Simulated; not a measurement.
This concerns the formation energy of MgSe (wurtzite, P6₃mc) from the elements. Reaction: Se (P3₁21) + Mg (hcp) → MgSe (wurtzite). Negative: the products are lower in energy. The value is per atom of the solid.

MgSe (wurtzite, P6₃mc), 4 atoms in the cell; this is a cell whose start was taken from, or built on, an entry of a structure database, and that this text hasn't matched to a measured one, k-point mesh 12×12×6 on the run's own vectors.
```xyz
4
Lattice="4.1994 0.0000 0.0000 -2.0997 3.6368 0.0000 0.0000 0.0000 6.7727" Properties=species:S:1:pos:R:3 pbc="T T T"
Mg     2.0997     1.2123     3.3734
Mg     0.0000     2.4246     6.7598
Se     2.0997     1.2123     5.9391
Se     0.0000     2.4246     2.5527
```

Se (P3₁21), 3 atoms in the cell, k-point mesh 12×12×8 on the run's own vectors. Conventional cell: a = b = 4.0658 Å, c = 5.1310 Å, α = β = 90.00°, γ = 120.00°.

Mg (hcp, P6₃/mmc), 2 atoms in the cell, k-point mesh 24×24×12 on the run's own vectors. Conventional cell: a = b = 3.1370 Å, c = 5.1011 Å, α = β = 90.00°, γ = 120.00°.

All numbers come from an electronic-structure code, plane waves with PAW, the program's default PAW set, cutoff 500 eV. The structures are at rest with PBE+D3(BJ); other levels are single points on them. Neutral cells; Fermi-Dirac smearing of at most 0.10 eV in the solids, energies taken to zero width. The lattices are those relaxed with PBE+D3(BJ), so at other levels the solids can be strained, which adds to the spread. A dispersion term (D3(BJ), or D4 for r2SCAN) was computed beside these levels and is taken off wherever the name lacks it. No zero-point or thermal terms.

Question: Predict the value from r2SCAN+D4.

Answer: -1.50 eV/atom, for Se (P3₁21) + Mg (hcp) → MgSe (wurtzite).

Question: What do the other levels give, and how wide is the spread?

Answer: 
| Functional | value (eV/atom) | less r2SCAN+D4 |
|---|---|---|
| r2SCAN | -1.50 | 0.00 |

The levels shown span only 0.00 eV/atom, too little to tell them apart.
